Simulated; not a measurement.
The parent structure is NaF in the rock salt structure (space group Fm-3m, No. 225; a = 4.7016 Å). Axes: x, y, z lie along the cube axes.

All numbers come from PBE/PAW, no spin-orbit coupling.

Strains are applied to the cell and any free atomic positions relax; under biaxial strain the out-of-plane vector relaxes too; under stress the whole cell relaxes.

One change was made to it. Results:

The energy grows by 8.5 meV/atom; the volume per atom falls by 0.346 Å³ (12.99 Å³ → 12.65 Å³).

Task: Name the change that was made.
(A) uniaxial stress, 5 GPa compression along z
(B) uniaxial strain ε_zz = +2.15 %
(C) biaxial strain +1.36 %, plane normal [001], relaxed out of plane

Result: A, uniaxial stress, 5 GPa compression along z. For comparison, the energy relative to the base in the other runs: uniaxial strain ε_zz = +2.15 % gives +1.6 meV/atom; biaxial strain +1.36 %, plane normal [001], relaxed out of plane gives +1.5 meV/atom.

Stability under load was not tested beyond the relaxation.
